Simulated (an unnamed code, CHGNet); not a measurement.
## PbSe (rock salt), {110} plane, cut in the gap of 2.20 Å between PbSe and PbSe layers, slip along 1/2<110>

One fault in a tilted periodic cell of 8 layers (17.587 Å high, held); atoms relax along the normal alone, which with the held height raises the peaks somewhat. Slip vector 4.397 Å long. Levels: PBE (unnamed code, plane waves, PAW) and the machine-learned potential CHGNet 0.3.0.

Spin-orbit coupling is left out.

```tsv
fraction of slip	CHGNet γ (mJ/m²)	PBE γ (mJ/m²)
0.000	0	0
0.083	14	71
0.167	39	184
0.250	71	(withheld)
0.333	102	343
0.417	120	382
0.500	125	(withheld)
0.583	120	382
0.667	102	342
0.750	71	(withheld)
0.833	39	184
0.917	14	71
```

Question: Complete the blanks.

Answer: 
- 0.250, PBE γ (mJ/m²): 277
- 0.500, PBE γ (mJ/m²): 395
- 0.750, PBE γ (mJ/m²): 277

At the PBE peak CHGNet gives 32 % of the PBE energy.
